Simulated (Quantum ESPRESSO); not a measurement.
Output of a Quantum ESPRESSO run (abridged):

```
     Message from routine setup:
     using ibrav=0 with symmetry is DISCOURAGED, use correct ibrav instead
     G-vector sticks info
     --------------------
     sticks:   dense  smooth     PW     G-vecs:    dense   smooth      PW
     Sum        4065    4065   1143               109465   109465   16111

     bravais-lattice index     =            0
     lattice parameter (alat)  =      12.9492  a.u.
     unit-cell volume          =    1034.2151 (a.u.)^3
     number of atoms/cell      =           12
     number of atomic types    =            3
     number of electrons       =       104.00
     number of Kohn-Sham states=           56
     kinetic-energy cutoff     =      85.0000  Ry
     charge density cutoff     =     340.0000  Ry
     scf convergence threshold =      1.0E-10
     mixing beta               =       0.4000
     number of iterations used =            8  plain     mixing
     Exchange-correlation= PBE
                           (   1   4   3   4   0   0   0)

     crystal axes: (cart. coord. in units of alat)
               a(1) = (  -0.374717   0.374717   0.848042 )
               a(2) = (   0.374717  -0.374717   0.848042 )
               a(3) = (   0.374717   0.374717  -0.848042 )

     reciprocal axes: (cart. coord. in units 2 pi/alat)
               b(1) = (  0.000000  1.334342  0.589594 )
               b(2) = (  1.334342  0.000000  0.589594 )
               b(3) = (  1.334342  1.334342  0.000000 )

     ./V.upf
     Pseudo is Norm-conserving + core correction, Zval = 13.0
     Using radial grid of 1536 points,  6 beta functions with:

     ./Bi.upf
     Pseudo is Norm-conserving + core correction, Zval = 15.0
     Using radial grid of 1484 points,  8 beta functions with:

     ./O.upf
     Pseudo is Norm-conserving + core correction, Zval =  6.0
     Using radial grid of  936 points,  5 beta functions with:

     atomic species   valence    mass     pseudopotential
     V                13.00    50.94150     V ( 1.00)
     Bi               15.00   208.98040     Bi( 1.00)
     O                 6.00    15.99900     O ( 1.00)

      8 Sym. Ops., with inversion, found ( 4 have fractional translation)

   Cartesian axes

     site n.     atom                  positions (alat units)
         1        V      tau(   1) = (   0.0000000   0.0000000   0.8480418  )
         2        V      tau(   2) = (   0.3747166   0.0000000   0.4240209  )
         3        Bi     tau(   3) = (   0.0000000   0.0000000   0.0000000  )
         4        Bi     tau(   4) = (   0.0000000   0.3747166   0.4240209  )
         5        O      tau(   5) = (   0.4804092   0.1873433  -0.1342111  )
         6        O      tau(   6) = (   0.5620899   0.1056926   0.2898098  )
         7        O      tau(   7) = (  -0.1056926   0.1873733   0.7138307  )
         8        O      tau(   8) = (   0.1873433  -0.1056926   0.2898098  )
         9        O      tau(   9) = (   0.2690240   0.1873733   0.5582320  )
        10        O      tau(  10) = (   0.1873433   0.2690240   0.1342111  )
        11        O      tau(  11) = (   0.4804092  -0.1873733   0.5582320  )
        12        O      tau(  12) = (   0.1873733   0.1056926   0.9822529  )

     number of k points=    12
                       cart. coord. in units 2pi/alat
        k(    1) = (   0.3335854   0.3335854   0.1473984), wk =   0.2500000
        k(    2) = (   0.6671708   0.6671708   0.1473984), wk =   0.1250000
        k(    3) = (   0.0000000   0.0000000   0.1473984), wk =   0.0625000
        k(    4) = (   0.6671708   0.3335854   0.2947968), wk =   0.2500000
        k(    5) = (   0.0000000  -0.3335854   0.2947968), wk =   0.2500000
        k(    6) = (   0.0000000   0.6671708  -0.1473984), wk =   0.2500000
        k(    7) = (  -1.0007563  -0.3335854  -0.1473984), wk =   0.2500000
        k(    8) = (   0.0000000   0.3335854   0.0000000), wk =   0.1250000
        k(    9) = (   0.3335854   0.6671708   0.0000000), wk =   0.1250000
        k(   10) = (   0.0000000   0.0000000   0.4421952), wk =   0.0625000
        k(   11) = (   0.0000000   1.0007563   0.0000000), wk =   0.1250000
        k(   12) = (   0.6671708   0.3335854   0.0000000), wk =   0.1250000

     Dense  grid:   109465 G-vectors     FFT dimensions: (  80,  80,  80)

     Initial potential from superposition of free atoms

     starting charge     103.9962, renormalised to     104.0000

     Self-consistent Calculation

     iteration #  1     ecut=    85.00 Ry     beta= 0.40
     Davidson diagonalization with overlap
     ethr =  1.00E-02,  avg # of iterations =  2.0

     total energy              =    -885.75190794 Ry
     estimated scf accuracy    <       5.25260346 Ry

     iteration #  2     ecut=    85.00 Ry     beta= 0.40
     Davidson diagonalization with overlap
     ethr =  5.05E-03,  avg # of iterations =  5.0

     total energy              =    -885.15072260 Ry
     estimated scf accuracy    <      15.40491679 Ry

     iteration #  3     ecut=    85.00 Ry     beta= 0.40
     Davidson diagonalization with overlap
     ethr =  5.05E-03,  avg # of iterations =  5.0

     total energy              =    -887.46951161 Ry
     estimated scf accuracy    <       0.82154025 Ry

   [... 16 blocks of this kind left out ...]

     iteration # 20     ecut=    85.00 Ry     beta= 0.40
     Davidson diagonalization with overlap
     ethr =  9.88E-13,  avg # of iterations =  1.9

     total energy              =    -887.49567858 Ry
     estimated scf accuracy    <          2.1E-10 Ry

     iteration # 21     ecut=    85.00 Ry     beta= 0.40
     Davidson diagonalization with overlap
     ethr =  2.03E-13,  avg # of iterations =  6.0

     End of self-consistent calculation

          k = 0.3336 0.3336 0.1474 ( 13665 PWs)   bands (ev):

   -55.5036 -55.5031 -29.4426 -29.4423 -29.4406 -29.4402 -29.4226 -29.4156
   -13.0891 -13.0607 -13.0400 -13.0274 -13.0176 -13.0134 -13.0062 -12.9977
   -12.9913 -12.9696  -8.9031  -8.0840  -7.9406  -7.9185  -7.7167  -7.6982
    -7.6265  -7.4860  -0.7661  -0.1431   3.7507   3.8261   4.1885   4.4111
     4.9021   5.1686   5.4735   5.5238   5.6564   5.7413   5.8260   5.8908
     5.9885   6.3568   6.4206   6.7897   7.0545   7.2906   7.3572   7.7197
     7.7560   7.9090   8.2168   8.6564  11.3068  11.4353  11.6516  11.9002

          k = 0.6672 0.6672 0.1474 ( 13664 PWs)   bands (ev):

   -55.5034 -55.5034 -29.4420 -29.4420 -29.4414 -29.4414 -29.4187 -29.4187
   -13.0850 -13.0850 -13.0323 -13.0323 -13.0155 -13.0155 -13.0005 -13.0005
   -12.9772 -12.9772  -8.2132  -8.2132  -8.0283  -8.0283  -7.8521  -7.8521
    -7.6373  -7.6373  -0.4111  -0.4111   3.9315   3.9315   4.0370   4.0370
     4.8954   4.8954   5.5607   5.5607   5.8634   5.8634   5.9495   5.9495
     6.2090   6.2090   6.4843   6.4843   7.1233   7.1233   7.5381   7.5381
     7.9161   7.9161   8.5120   8.5120  11.5684  11.5684  11.8164  11.8164

   [... 10 blocks of this kind left out ...]

     highest occupied, lowest unoccupied level (ev):     8.7632   10.9746

!    total energy              =    -887.49567858 Ry
     estimated scf accuracy    <          3.7E-11 Ry

     The total energy is the sum of the following terms:
     one-electron contribution =    -290.62378639 Ry
     hartree contribution      =     206.00501091 Ry
     xc contribution           =    -198.04082426 Ry
     ewald contribution        =    -604.83607884 Ry

     convergence has been achieved in  21 iterations

     Forces acting on atoms (cartesian axes, Ry/au):

     atom    1 type  1   force =     0.00000000    0.00000000    0.00000000
     atom    2 type  1   force =     0.00000000    0.00000000    0.00000000
     atom    3 type  2   force =     0.00000000    0.00000000   -0.00000000
     atom    4 type  2   force =    -0.00000000    0.00000000    0.00000000
     atom    5 type  3   force =    -0.00430304    0.00769680    0.00447950
     atom    6 type  3   force =    -0.00769680   -0.00430304    0.00447950
     atom    7 type  3   force =     0.00430304   -0.00769680    0.00447950
     atom    8 type  3   force =     0.00769680    0.00430304    0.00447950
     atom    9 type  3   force =     0.00430304   -0.00769680   -0.00447950
     atom   10 type  3   force =     0.00769680    0.00430304   -0.00447950
     atom   11 type  3   force =    -0.00430304    0.00769680   -0.00447950
     atom   12 type  3   force =    -0.00769680   -0.00430304   -0.00447950

     Total force =     0.027975     Total SCF correction =     0.000013

          total   stress  (Ry/bohr**3)                   (kbar)     P=       22.08
   0.00014025   0.00000000   0.00000000           20.63        0.00        0.00
   0.00000000   0.00014025   0.00000000            0.00       20.63        0.00
   0.00000000   0.00000000   0.00016970            0.00        0.00       24.96

   JOB DONE.
```

Task: What input produced this log?

Result: Other spellings and defaults could give the same log, and not every line can be read from it. The input that was run (DFT, PBE, plane waves, PseudoDojo standard norm-conserving (PBE) pseudopotentials):

```fortran
&CONTROL
 calculation = 'scf'
 prefix = 'scf'
 outdir = './out'
 pseudo_dir = './'
 tprnfor = .true.
 tstress = .true.
/
&SYSTEM
 ibrav = 0
 nat = 12
 ntyp = 3
 ecutwfc = 85
 occupations = 'fixed'
 nbnd = 56
/
&ELECTRONS
 conv_thr = 1e-10
 mixing_beta = 0.4
/
ATOMIC_SPECIES
V     50.9415  V.upf
Bi   208.9804  Bi.upf
O     15.9990  O.upf
ATOMIC_POSITIONS {crystal}
V     0.5000000000    0.5000000000    0.0000000000
V     0.2500000000    0.7500000000    0.5000000000
Bi    0.0000000000    0.0000000000    0.0000000000
Bi    0.7500000000    0.2500000000    0.5000000000
O     0.1708500000    0.5619000000    0.8910100000
O     0.3119000000    0.9208900000    0.8910500000
O     0.6708900000    0.2798400000    0.1089900000
O     0.0298400000    0.4208500000    0.1089500000
O     0.5791500000    0.6881000000    0.6089900000
O     0.4381000000    0.3291100000    0.6089500000
O     0.0791100000    0.9701600000    0.3910100000
O     0.7201600000    0.8291500000    0.3910500000
K_POINTS {automatic}
4 4 4  1 1 1
CELL_PARAMETERS {angstrom}
  -2.5677140000     2.5677140000     5.8111350000
   2.5677140000    -2.5677140000     5.8111350000
   2.5677140000     2.5677140000    -5.8111350000
```

The starting cell comes from a database of computed structures (which also holds hypothetical and non-ambient phases and stackings), without a prior relaxation at this level. Its lattice was rescaled by a random factor within 2.5 % of one. Spin-orbit coupling is off. The shifted mesh does not hold Γ, so a gap read on it misses any band edge there.
